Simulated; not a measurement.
Take TlCl in the CsCl type structure (space group Pm-3m, No. 221; a = 3.7692 Å) as the base. Axes: x, y, z lie along the cube axes.

Level of theory: PBEsol (PAW; 420 eV plane waves; no spin-orbit coupling).

Before the change:

The band gap comes out as 1.79 eV and the hole mass is 0.21 mₑ along k, 0.54 mₑ across (at X).

Perturbation: tensile biaxial strain of 0.42 % in the plane normal to [111], as in epitaxy on a mismatched substrate; the out-of-plane cell vector and the atoms relax.

**Question.** Predict the new out-of-plane strain.

**Answer.** The out-of-plane strain amounts to -0.43 %.

**Question.** What does the calculation give for the band gap after the change?

**Answer.** The band gap rises by 0.011 eV (1.79 eV → 1.81 eV).

**Question.** Predict the new hole mass.

**Answer.** The hole mass changes from 0.21 mₑ along k, 0.54 mₑ across (at X) to 0.21 mₑ along k, 0.55 mₑ across (at X).

Spin-orbit coupling, missing from the scalar runs, can matter with Tl. Masses are band curvatures over ±0.01 Å⁻¹ around the edge. Along k means along the line from Γ to the band edge. No phonon test of stability was made.
